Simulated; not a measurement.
**One structure in several materials: (110) film, 7 layers, bare**

These are PBE (plane waves to 420 eV, PAW) values and carry that method's errors.

Model cells with vacuum, each cut from its own PBE crystal and relaxed in the symmetry of the start; in-plane lattice held, smallest surface cell. Spin was allowed only where a name says so.

Scalar-relativistic, no spin-orbit coupling.

```tsv
material	gap (eV)
NaCl (rock salt)	4.29
SrO (rock salt)	1.74
KBr (rock salt)	3.80
AgCl (rock salt)	0.96
KCl (rock salt)	4.34
LiCl (rock salt)	___
MgO (rock salt)	2.05
LiF (rock salt)	___
LiH (rock salt)	2.94
```

Question: What belongs in the gaps?

Answer: 
- LiCl (rock salt), gap (eV): 5.15
- LiF (rock salt), gap (eV): 6.12
